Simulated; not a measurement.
Start from InAs in the zinc blende structure (space group F-43m, No. 216; a = 6.1096 Å). Axes: x, y, z lie along the cube axes.

All numbers come from Kohn–Sham DFT with the r2SCAN functional, run with PAW and 500 eV plane waves, no spin-orbit coupling.

For the base:

- Band gap = 0.08 eV
- Shortest interatomic distance = 4.999 bohr

Modification: tensor shear ε_xy = +1.43 % (engineering shear γ = 0.0286); the atoms relax in the strained cell.

**Question.** What happens to the band gap, energy relative to the base and shortest interatomic distance?

**Answer.** The band gap nearly closes, to about 0.001 eV at Γ (base: 0.08 eV); the energy goes up by 2.8 meV/atom; the shortest interatomic distance shrinks by 0.016 bohr, from 4.999 bohr to 4.983 bohr.

No phonon test of stability was made. All final runs are without spin polarisation. A zero or small gap of InAs can be the functional's error rather than a property of the material.
